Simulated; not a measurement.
Consider C vacancy in 4H silicon carbide, charge state +2. Level of theory: PBE, PAW (plane waves to 420 eV).

Cell of 72 host sites held at the relaxed PBE lattice; the Γ point alone; Fermi-Dirac width 0.01 eV, spin-restricted; finite-size errors left in. Energies are static. The charge state is imposed; whether it is stable for some Fermi level was not computed. Forms of the defect that were not tried may lie lower. The start lies 0.056 eV above the lowest site run (PBE).

Barriers: single points on a 2×2×2 k-point mesh shifted by half a step along c at the bands' geometries (they differ from the bands' own by up to 0.49 eV, and are uncertain by about as much).

Relaxed starting cell (atoms counted from 1):

```xyz
71
Lattice="9.2823 0.0000 0.0000 -4.6411 8.0387 0.0000 0.0000 0.0000 10.1293" Properties=species:S:1:pos:R:3 pbc="T T T"
Si     0.0019     0.0000     5.0342
Si    -1.5515     2.6809     5.0538
Si    -3.0941     5.3528     5.0539
Si     3.0920    -0.0001     5.0343
Si     1.5470     2.6761     5.0340
Si    -0.0060     5.3545     5.0557
Si     6.1881     0.0056     5.0558
Si     4.6454     2.6809     5.0537
Si     3.1000     5.3545     5.0556
Si    -0.0851    -0.0504    10.1629
Si    -1.5594     2.6853    10.1363
Si    -3.0941     5.3438    10.1363
Si     3.1792    -0.0505    10.1630
Si     1.5469     2.7765    10.1627
Si     0.0161     5.3672    10.1432
Si     6.1882    -0.0199    10.1432
Si     4.6532     2.6854    10.1364
Si     3.0779     5.3672    10.1432
Si     1.5470     0.8920     7.4188
Si    -0.0122     3.5755     7.5718
Si    -1.5498     6.2385     7.5720
Si     4.6506     0.9005     7.5720
Si     3.1063     3.5755     7.5718
Si     1.5470     6.2511     7.5780
Si     7.7257     0.9005     7.5719
Si     6.1881     3.5714     7.5812
Si     4.6437     6.2385     7.5719
Si    -0.0102     1.7910     2.5272
Si    -1.5503     4.4629     2.5294
Si    -3.0942     7.1324     2.5275
Si     3.1042     1.7910     2.5273
Si     1.5470     4.4700     2.5310
Si     0.0046     7.1416     2.5312
Si     6.1882     1.7888     2.5295
Si     4.6442     4.4628     2.5294
Si     3.0894     7.1416     2.5312
C      0.0008    -0.0008     6.9727
C     -1.5478     2.6787     6.9556
C     -3.0941     5.3570     6.9557
C      3.0932    -0.0008     6.9728
C      1.5470     2.6775     6.9725
C      0.0008     5.3584     6.9541
C      6.1881    -0.0022     6.9541
C      4.6418     2.6787     6.9556
C      3.0932     5.3584     6.9540
C      0.0134     0.0064     1.8947
C     -1.5473     2.6784     1.8937
C     -3.0942     5.3576     1.8937
C      3.0806     0.0064     1.8948
C      1.5470     2.6628     1.8945
C      0.0000     5.3579     1.9012
C      6.1881    -0.0012     1.9013
C      4.6413     2.6784     1.8937
C      3.0940     5.3579     1.9012
C     -0.0058     3.5605     9.4911
C     -1.5594     6.2516     9.4913
C      4.6344     0.9024     9.4912
C      3.0996     3.5605     9.4911
C      1.5470     6.2510     9.5019
C      7.7419     0.9023     9.4912
C      6.1881     3.5715     9.5001
C      4.6534     6.2516     9.4912
C     -0.0010     1.7858     4.4377
C     -1.5484     4.4640     4.4388
C     -3.0942     7.1431     4.4378
C      3.0950     1.7858     4.4377
C      1.5470     4.4577     4.4432
C     -0.0062     7.1478     4.4433
C      6.1880     1.7866     4.4388
C      4.6423     4.4640     4.4387
C      3.1002     7.1479     4.4434
```
Cell charge +2.

End state 1 differs by these moves (Å; atoms that move under 0.08 Å are left out):

| atom | element | Δx | Δy | Δz |
|---|---|---|---|---|
| 10 | Si | 0.09 | 0.03 | -0.02 |
| 13 | Si | -0.17 | 0.00 | 0.00 |
| 14 | Si | -0.01 | -0.09 | -0.03 |
| 16 | Si | 0.09 | -0.03 | 0.02 |
| 17 | Si | -0.01 | 0.09 | 0.03 |
| 19 | Si | -0.01 | 0.01 | 0.15 |
| 22 | Si | -0.01 | -0.01 | -0.15 |
| 57 | C | -3.08 | 0.00 | 0.00 |

Task: Give the forward and backward barriers to end state 1 at the level PBE, PAW.

Result: forward 4.99 eV, backward 4.99 eV; at the saddle point atom 57 has neighbours Si at 1.78, 2 Si at 2.16, 2 Si at 2.30 Å. The program found a first-order saddle point.
